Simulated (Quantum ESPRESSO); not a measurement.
Input and output of a dielectric-response calculation for ZnS (F-43m, 2 atoms in the cell) (Quantum ESPRESSO).

Level of theory: PBE, PseudoDojo standard norm-conserving (PBE) pseudopotentials (plane waves; Quantum ESPRESSO).

```
ZnS
1.0
   -2.69368     0.00000     2.69368
    0.00000     2.69368     2.69368
   -2.69368     2.69368     0.00000
Zn S
1 1
Direct
  0.00000   0.00000   0.00000
  0.25000   0.25000   0.25000
```

Reference input (self-consistent single point, DFT, PBE, plane waves, PseudoDojo standard norm-conserving (PBE) pseudopotentials): ecutwfc = 85 Ry; occupations = fixed; potentials = {Zn: Zn.upf, S: S.upf}; K_POINTS = automatic 7 7 7 0 0 0; nbnd = 17; conv_thr = 1e-11 Ry. This run's input differs from it in these lines:

```diff
@@ -27,3 +27,3 @@
 K_POINTS {automatic}
-7 7 7  0 0 0
+6 6 6  0 0 0
```

Step 2 (ph.x):

```fortran
phonons at the zone centre
&INPUTPH
   prefix = 'ZnS',
   outdir = './work',
   tr2_ph = 1.0d-14,
   trans = .false.,
   epsil = .true.,
   zeu = .true.,
/
0.0 0.0 0.0
```

The program printed (abridged):

Output of step 1:

```
     Self-consistent Calculation

     iteration #  1     ecut=    85.00 Ry     beta= 0.70

     Threshold (ethr) on eigenvalues was too large:
     Diagonalizing with lowered threshold

     total energy              =    -440.17273363 Ry
     estimated scf accuracy    <       0.09932264 Ry

     iteration #  2     ecut=    85.00 Ry     beta= 0.70

     total energy              =    -440.20131415 Ry
     estimated scf accuracy    <       0.04696828 Ry

     iteration #  3     ecut=    85.00 Ry     beta= 0.70

     total energy              =    -440.21123147 Ry
     estimated scf accuracy    <       0.00050334 Ry

   [... 5 blocks of this kind left out ...]

     iteration #  9     ecut=    85.00 Ry     beta= 0.70

     total energy              =    -440.21132954 Ry
     estimated scf accuracy    <          2.4E-10 Ry

     iteration # 10     ecut=    85.00 Ry     beta= 0.70
     End of self-consistent calculation

     highest occupied, lowest unoccupied level (ev):     7.4392    9.5917

!    total energy              =    -440.21132954 Ry
     estimated scf accuracy    <          3.3E-12 Ry

     convergence has been achieved in  10 iterations

     Forces acting on atoms (cartesian axes, Ry/au):

     atom    1 type  1   force =     0.00000000    0.00000000    0.00000000
     atom    2 type  2   force =     0.00000000   -0.00000000    0.00000000

     Total force =     0.000000     Total SCF correction =     0.000000

          total   stress  (Ry/bohr**3)                   (kbar)     P=       23.21
   0.00015778   0.00000000  -0.00000000           23.21        0.00       -0.00
   0.00000000   0.00015778  -0.00000000            0.00       23.21       -0.00
  -0.00000000  -0.00000000   0.00015778           -0.00       -0.00       23.21

   JOB DONE.
```

Output of step 2:

```
     Reading xml data from directory:

     ./work/ZnS.save/

     G-vector sticks info
     --------------------
     sticks:   dense  smooth     PW     G-vecs:    dense   smooth      PW
     Sum        1213    1213    361                27941    27941    4477

     Reading collected, re-writing distributed wavefunctions in ./work/

     Number and degeneracy of irreps per q-point
       N         xq(1)         xq(2)         xq(3)   N irreps
       1   0.000000000   0.000000000   0.000000000       2
        3   3

     Calculation of q =    0.0000000   0.0000000   0.0000000

     phonons at the zone centre

     bravais-lattice index     =            2
     lattice parameter (alat)  =      10.1807  a.u.
     unit-cell volume          =     263.7953 (a.u.)^3
     number of atoms/cell      =            2
     number of atomic types    =            2
     kinetic-energy cut-off    =      85.0000  Ry
     charge density cut-off    =     340.0000  Ry
     convergence threshold     =      1.0E-14
     beta                      =       0.7000
     number of iterations used =            4
     Exchange-correlation= PBE
                           (   1   4   3   4   0   0   0)

     crystal axes: (cart. coord. in units of alat)
               a(1) = ( -0.5000  0.0000  0.5000 )
               a(2) = (  0.0000  0.5000  0.5000 )
               a(3) = ( -0.5000  0.5000  0.0000 )

     reciprocal axes: (cart. coord. in units 2 pi/alat)
               b(1) = ( -1.0000 -1.0000  1.0000 )
               b(2) = (  1.0000  1.0000  1.0000 )
               b(3) = ( -1.0000  1.0000 -1.0000 )

     Atoms inside the unit cell:

     Cartesian axes

     site n.  atom      mass           positions (alat units)
        1  Zn     65.3800   tau(    1) = (    0.00000    0.00000    0.00000  )
        2  S      32.0600   tau(    2) = (   -0.25000    0.25000    0.25000  )

     25 Sym.Ops. (with q -> -q+G )

     G cutoff =  892.6280  (  27941 G-vectors)     FFT grid: ( 45, 45, 45)
     number of k points=    16
                       cart. coord. in units 2pi/alat
        k(    1) = (   0.0000000   0.0000000   0.0000000), wk =   0.0092593
        k(    2) = (  -0.1666667   0.1666667  -0.1666667), wk =   0.0740741
        k(    3) = (  -0.3333333   0.3333333  -0.3333333), wk =   0.0740741
   [... 13 lines left out ...]

     ./Zn.upf
     Pseudo is Norm-conserving + core correction, Zval = 20.0
     Using radial grid of 1326 points,  6 beta functions with:

     ./S.upf
     Pseudo is Norm-conserving + core correction, Zval =  6.0
     Using radial grid of 1148 points,  6 beta functions with:

     Mode symmetry, T_d (-43m)  point group:

     Electric field:
     Dielectric constant
     Born effective charges as d Force / d E

     Atomic displacements:
     There are    2 irreducible representations

     Representation     1      3 modes -  To be done

     Representation     2      3 modes -  To be done

     Electric Fields Calculation

      iter #   1   av.it.:   8.6
      thresh= 1.000E-02 alpha_mix =  0.700 |ddv_scf|^2 =  5.975E-08

      iter #   2   av.it.:  17.6
      thresh= 2.444E-05 alpha_mix =  0.700 |ddv_scf|^2 =  7.939E-09

   [... 3 blocks of this kind left out ...]

      iter #   6   av.it.:  17.8
      thresh= 3.948E-08 alpha_mix =  0.700 |ddv_scf|^2 =  2.046E-15

     End of electric fields calculation

          Dielectric constant in cartesian axis

          (       6.376506290       0.000000000       0.000000000 )
          (       0.000000000       6.376506290       0.000000000 )
          (       0.000000000      -0.000000000       6.376506290 )

          Effective charges (d Force / dE) in cartesian axis without acoustic sum rule applied (asr)

           atom    1  Zn    Mean Z*:        1.99150
      Ex  (        1.99150        0.00000        0.00000 )
      Ey  (        0.00000        1.99150        0.00000 )
      Ez  (        0.00000        0.00000        1.99150 )
           atom    2  S     Mean Z*:       -2.07654
      Ex  (       -2.07654       -0.00000        0.00000 )
      Ey  (       -0.00000       -2.07654        0.00000 )
      Ez  (        0.00000        0.00000       -2.07654 )

          Effective charges Sum: Mean:       -0.08505
             -0.08505        0.00000        0.00000
              0.00000       -0.08505        0.00000
              0.00000        0.00000       -0.08505

          Effective charges (d Force / dE) in cartesian axis with asr applied:
           atom    1  Zn    Mean Z*:        2.03402
      E*x (        2.03402        0.00000       -0.00000 )
      E*y (        0.00000        2.03402       -0.00000 )
      E*z (        0.00000        0.00000        2.03402 )
           atom    2  S     Mean Z*:       -2.03402
      E*x (       -2.03402       -0.00000        0.00000 )
      E*y (       -0.00000       -2.03402        0.00000 )
      E*z (       -0.00000       -0.00000       -2.03402 )
   JOB DONE.
```

The run converged in 10 iterations. 

Summary of the result:
| Property | Value |
|---|---|
| Free energy E − TS | -5989.3803 eV |
| Top of the valence band (on the code's own zero) | 7.44 eV |
| Gap on the k-point mesh | 2.15 eV |
| Pressure | 2.32 GPa |
| ε∞ at this k-point mesh, which may be far from converged in small-gap cells (xx, yy, zz) | 6.38, 6.38, 6.38 |
| Born charges at this mesh (mean of the diagonal, e) | Zn 2.03, S -2.03 |

The starting cell comes from a database of computed structures (which also holds hypothetical and non-ambient phases and stackings), without a prior relaxation at this level.
